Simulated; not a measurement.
**Worked example: self-consistent single point of CdF2 (Fm-3m, 3 atoms in the cell) in the unnamed code**

Method: HSE06, PAW files made with PBE (plane waves; the unnamed code).

Input as run:

Unnamed-code input:
```yaml
# CdF2
crystal:
  lattice:
    - [0.00000000, 2.64002800, 2.64002800]
    - [2.64002800, 0.00000000, 2.64002800]
    - [2.64002800, 2.64002800, 0.00000000]
  atoms:
    - { symbol: Cd, position: [0.00000000, 0.00000000, 0.00000000] }
    - { symbol: F, position: [0.25000000, 0.25000000, 0.25000000] }
    - { symbol: F, position: [0.75000000, 0.75000000, 0.75000000] }
basis:
  ecutwfc: 420.0
kpoints:
  mp_grid: { grid: [5, 5, 5] }
hamiltonian:
  xc: hse06
  pseudopotentials: { paw: { folder: ./paw }, kind: paw }
scf:
  occupations: { method: fixed }
output:
  forces: true
  eigenvalues: true
  stress: true
```

The program printed (abridged):

```
WARN output.stress: scf.convergence.dr2_threshold = 1e-7 eV (the SCF's general default) is looser than the 3e-10 eV advised for a printed stress (1e-10 eV for …
WARN output.stress: scf.exx.energy_threshold = 1e-6 eV is looser than the 3e-8 eV advised for a stress under a hybrid functional (1e-8 eV for each atom of the …
WARN dft: RAYON_NUM_THREADS=1 ignored (pool sized by the plan → 1); use --threads N
Pseudopotentials: kind: paw
Pseudopotential: Cd, paw, valence charge 20
Pseudopotential: F, paw, valence charge 7
davidson cushion auto → on  (no smearing: the cushion is to keep the highest requested band from converging to the state above it …
Crystal: 3 atoms, lattice volume = 36.801 Å³
Basis set: ecut = 420 eV, 725 PW (Γ), exchange–correlation on 50×50×50 points (8 copies of the dense FFT grid, shifted against one another)
Bands: 21, of which v1, the nominal top of the filled ones, is band 17 counted from 1 (16 counted from 0)
Symmetry: 48 space group operations
Space group: Fm-3m (ITA 225), of the structure as read, at distance tolerance 3.3e-5 Å
k-points: 10 of 125
PAW frozen core: Cd, regenerated for the run's functional, and the local potential with it
PAW frozen core: F, regenerated for the run's functional, and the local potential with it
Initial density: superposition of atomic densities (chi_scale 0.1, normalization cell, long waves kept (reshape's long-wave potential 0.00 eV rms))
Initial wavefunctions: pseudopotential atomic-orbital guess
Eigensolver: davidson
Functional: x = pbe(κ = 0.804, μ = 0.2195149727645171), c = pbe(β = 0.06672455060314922), warm-up for x = pbe(κ = 0.804, μ = 0.2195149727645171) + 0.25 (exact − pbe) at short range (hse, ω = 0.20786987370883472 Å⁻¹), c = pbe(β = [...]
   [... inner SCF lines left out ...]
SCF 1 stopped early in 5 iterations: F = -9872.079633 eV  dr2 = 8.83e-5
Functional: x = pbe(κ = 0.804, μ = 0.2195149727645171) + 0.25 (exact − pbe) at short range (hse, ω = 0.20786987370883472 Å⁻¹), c = pbe(β = 0.06672455060314922); HSE06 as pw.x's `hse` composes it (authors' and Libxc's form: `xc: wpbeh`)
Exchange kernel: α = 0.2500, screened, ω = 0.2079 Å⁻¹, Wigner–Seitz truncation, v(0) = 1041.2077 eV·Å³, q-mesh 5×5×5, nearest image of the exchange supercell L = 18.67 Å, pair-density grid 15×15×15, without the augmentation charges, whose exchange [...]
SCF 2 stopped early in 5 iterations: F = -9875.573374 eV  dr2 = 1.23e-5
hybrid outer 1: dexx = +1.342e-2 eV, tail = 6.63e-5 eV
Exchange kernel: α = 0.2500, screened, ω = 0.2079 Å⁻¹, Wigner–Seitz truncation, v(0) = 1041.2077 eV·Å³, q-mesh 5×5×5, nearest image of the exchange supercell L = 18.67 Å, pair-density grid 15×15×15, without the augmentation charges, whose exchange [...]
SCF 3 converged in 6 iterations: F = -9875.573589 eV  dr2 = 3.02e-9
hybrid outer 2: dexx = +7.251e-7 eV, tail = 3.06e-8 eV, Δε = 4.35e-3 eV (about 1.26e-4 eV left of the loop's levels)
hybrid SCF converged: 2 outer / 11 inner (+5 warm-up), last move |dexx| = 7.25e-7 eV, tail = 3.06e-8 eV
Stability not checked (fock_operator)
Free energy (F): -9875.573589 eV
Frozen-core exchange: fock
Harris-Foulkes:  -9875.573589 eV  (|F-HF|=2.98e-9)
Internal energy: -9875.573589 eV  (E = F + TS)
E sigma→0 (E₀):  -9875.573589 eV
Fermi energy:    5.733535 eV
--- Per-component energies (eV) ---
  E_band       = -540.820766
  E_kinetic    = 842.494117
  E_local      = -4148.810824  (includes V_loc(G=0)·N_el)
  E_nonlocal   = 296.201428
  E_hartree    = 1835.413870
  E_xc         = -247.973112
  E_vxc        = -311.760032  (∫ρ·V_xc dr)
  E_exx        = -142.214305  (= α·E_x^exact, valence–valence)
  E_paw        = -4438.607070  (= ΣΔE_a)
  E_vpaw       = -605.351028  (= ΣTr[D̂ρ^β])
  E_aug_tail   = 0.001893  (compensation charges beyond the density's cutoff)
  E_ewald      = -3871.417186
  E_core_change = -0.662407  (= ΣΔE_core)
  E_smearing   = -0.000000  (= −TS)
  E_closure    = 0.000006  (closes the sum)
  Σ components = -9875.573589   (vs F -9875.573589, Δ=-1.82e-12)
--- Forces (eV/Å), atoms counted from 1 ---
  atom   1  Cd    -0.00000000     0.00000000     0.00000000
   [... zero for the other atoms too ...]
  max |Σ_I F_I| component: 3.47e-18 eV/Å
--- Stress (GPa, compression-positive) ---
        9.649613       0.000000      -0.000000
       -0.000000       9.649613       0.000000
        0.000000      -0.000000       9.649613
  P = ⅓ Tr σ = 9.6496 GPa (96.496 kbar)
  The stress holds the Pulay correction. Without it, at fixed plane waves, as pw.x and ABINIT print it: P = 9.3695 GPa
--- Band table (eV; the first three rows and the last of 10) ---
  k-point 0: bands = ["-96.6476", "-56.4360", "-56.4360", "-56.4360", "-17.0039", "-15.6886", "-0.4600", "-0.4600", "-0.4600", "1.1448", "1.1448", "4.6298", "4.6298", "4.6298", "5.3341", "5.3341", "5.3341", "11.2717", "21.1073", "21.1073", "21.1073"]
  k-point 1: bands = ["-96.6476", "-56.4373", "-56.4363", "-56.4363", "-16.8580", "-15.8204", "-0.2927", "-0.2927", "0.0394", "1.0979", "1.0979", "3.6897", "4.3562", "4.3562", "4.9120", "5.3459", "5.3459", "12.6223", "19.6368", "21.7886", "21.7886"]
  k-point 2: bands = ["-96.6475", "-56.4395", "-56.4367", "-56.4367", "-16.5181", "-16.1291", "-0.0571", "-0.0571", "1.1233", "1.1696", "1.1696", "2.7839", "3.6080", "3.7583", "3.7583", "5.4113", "5.4113", "15.1452", "17.8395", "23.1364", "23.1364"]
  k-point 9: bands = ["-96.6474", "-56.4391", "-56.4382", "-56.4373", "-16.3882", "-16.2101", "0.2041", "0.5124", "0.6531", "1.0985", "1.1151", "2.0722", "3.0807", "3.5765", "4.5410", "5.1195", "5.7335", "16.4602", "18.6831", "21.2128", "21.3186"]
```

The run converged, with 16 iterations in all over 3 SCF loops.

The starting cell comes from a database of computed structures (which also holds hypothetical and non-ambient phases and stackings), without a prior relaxation at this level. Its lattice was rescaled by a random factor within 2.5 % of one. With a pressure of about 10 GPa the cell is away from its equilibrium volume at this level. The unnamed code's pressure includes its estimate of the finite-basis (Pulay) stress. Another mesh or the band path of this cell gives a smaller gap than the levels printed here, so a gap read from them is not converged in the mesh.
